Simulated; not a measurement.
System: rock-salt KH. Method: G0W0@PBEsol (plane waves, hard PAW, contour deformation).

The cell has the measured lattice parameters. Conventional cell: a = 5.7000 Å, b = 5.7000 Å, c = 5.7000 Å, α = 90.00°, β = 90.00°, γ = 90.00°.

One run with a 8×8×8 mesh, response cutoff 100 eV and 193 empty bands, not extrapolated in mesh or basis; no spin–orbit coupling.

Highest filled and lowest empty level by k point (fractions of the reciprocal vectors of the cell (0.000 2.850 2.850) (2.850 0.000 2.850) (2.850 2.850 0.000) Å; eV from the valence maximum of each method):

```tsv
k	PBEsol filled	PBEsol empty	QP filled	QP empty
0 0 0	-1.96	7.60	-1.88	10.71
0 0 0.25	-1.16	5.24	-1.13	7.73
0 0 0.375	-0.42	3.87	-0.39	6.26
0 0.125 0.375	-0.60	4.40	-0.57	6.83
0 0.125 -0.25	-0.81	4.82	-0.78	7.26
0 0.125 -0.125	-1.42	6.19	…	…
0 0.25 0.25	-1.05	5.54	…	…
0 -0.5 -0.5	-0.41	5.15	-0.37	7.46
```

Estimate the withheld levels to about 0.1 eV.


- 0 0.125 -0.125, QP filled: -1.37
- 0 0.125 -0.125, QP empty: 8.66
- 0 0.25 0.25, QP filled: -1.01
- 0 0.25 0.25, QP empty: 7.99

Note: cell and atoms aren't relaxed at this level.
